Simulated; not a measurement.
```xyz
16
Lattice="4.6883 0.0000 0.0000 -2.3441 4.0602 0.0000 0.0000 0.0000 30.6858" Properties=species:S:1:pos:R:3 pbc="T T T"
In     0.0000     0.0000    -0.0034
Sb     0.0000     0.0000     2.8834
In     0.0000     5.4136     3.8436
Sb     0.0000     5.4136     6.7137
In     0.0000     2.7068     7.6730
Sb     0.0000     2.7068    10.5453
In     0.0000     0.0000    11.5047
Sb     0.0000     0.0000    14.3754
In     0.0000     5.4136    15.3395
Sb     0.0000     5.4136    18.2263
In     0.0000     0.0000    19.1865
Sb     0.0000     0.0000    22.0566
In     0.0000     2.7068    23.0159
Sb     0.0000     2.7068    25.8881
In     0.0000     5.4136    26.8476
Sb     0.0000     5.4136    29.7183
```

Method: PBE (plane waves to 420 eV, PAW). Spin–orbit coupling is left out; with elements this heavy it can move edges by tenths of an eV. Its k-point mesh 12×12×2, Fermi–Dirac width 0.01 eV.

Which polytype is this, and how does it compare with the cubic form?

InSb 8H (hccchccc), stacking ACBACABC, hexagonality 25 %, space group P6_3mc (a stacking that need not occur in nature); +2.8 meV/atom against 3C, layer spacing over a = 0.8182 (ideal 0.8165).
